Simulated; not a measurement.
Starting structure for a constructed model of the (111) surface of fcc Au, a pseudomorphic layer of Cu in the host's stacking (bottom of the slab: a bare face, its two planes held).

```xyz
7
Lattice="2.9396 0.0000 0.0000 -1.4698 2.5458 0.0000 0.0000 0.0000 30.5000" Properties=species:S:1:pos:R:3 pbc="T T T"
Au     0.0000     1.6972     8.1361
Au     1.4698     0.8486    10.5362
Au     0.0000     0.0000    12.9364
Au     0.0000     1.6972    15.3366
Au     1.4698     0.8486    17.7367
Au     0.0000     0.0000    20.1369
Cu     0.0000     1.6972    22.3639
```

All values below come from PBE (plane waves to 420 eV, PAW).

Model: 7-atom slab, 14.2 Å thick at the start, 15x15x1 mesh, Fermi-Dirac 0.1 eV, dipole correction, 2 atoms held, the rest relaxed; start symmetry kept, larger cells not searched; no spin, no spin-orbit, no U. Held atoms (counted from 1): 1, 2.

### Question
Which atoms move most when this structure relaxes, how far, and what energy is gained?

### Answer
the energy falls by 0.057 eV. In PBE it is, or lies within 0.01 eV a 1x1 cell of, the lowest of the 2 structures of its composition computed so far; larger cells were not tried. Moves over a fifth of the largest (Å, atoms counted from 1):

| atom | Δx | Δy | Δz |
|---|---|---|---|
| Cu7 | 0.00 | 0.00 | -0.18 |

Path of the relaxation:

| step | E − E_final (eV) | largest force component (eV/Å) |
|---|---|---|
| 1 | 0.057 | 0.600 |
| 2 | 0.003 | 0.183 |
| 3 | 0.000 | 0.054 |
| 4 | 0.000 | 0.015 |
